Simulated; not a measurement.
Base system: CsSnI3 in the cubic perovskite structure (space group Pm-3m, No. 221; a = 6.2713 Å). Axes: x, y, z lie along the cube axes.

Calculations: Kohn–Sham DFT with the PBE functional, run with PAW and 420 eV plane waves, no spin-orbit coupling.

One thing is altered: uniaxial strain ε_zz = +2.40 %, all other strain components held at zero; the atoms relax in the strained cell.

Task: Predict the stress tensor and what it implies for the stiffness.

Result: Stress of the strained cell less that of the base (GPa, compression positive):
```
  -0.12    0.00    0.00
   0.00   -0.12    0.00
   0.00    0.00   -0.77
```

Then −Δσ_ii/ε with ε = 0.0240 gives secant stiffness values (nonlinear terms included at this strain): C33 ≈ 32 GPa.

No phonon test of stability was made. Many cubic perovskites are stable only at high temperature; tilts and polar distortions were not tested.
